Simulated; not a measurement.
Take Mg$_{2}$Sn (space group Fm-3m, No. 225; a = 6.7614 Å) as the base.

All numbers come from r2SCAN, no spin-orbit coupling.

Base values:

The width of the top valence band comes out as 2.78 eV. The volume per atom is 25.76 Å³.

Now apply this change: a hydrostatic pressure of 22.5 GPa.

What happens to the width of the top valence band?

The width of the top valence band rises by 0.75 eV (2.78 eV → 3.53 eV).

What does the calculation give for the volume per atom after the change?

The volume per atom drops by 6.26 Å³ to 19.50 Å³.

The levels and masses belong to the bands next to the band gap. Load acts through the strain it causes; cell and atoms are relaxed under it. Stability against distortions was not tested. No other phases were tried under pressure.
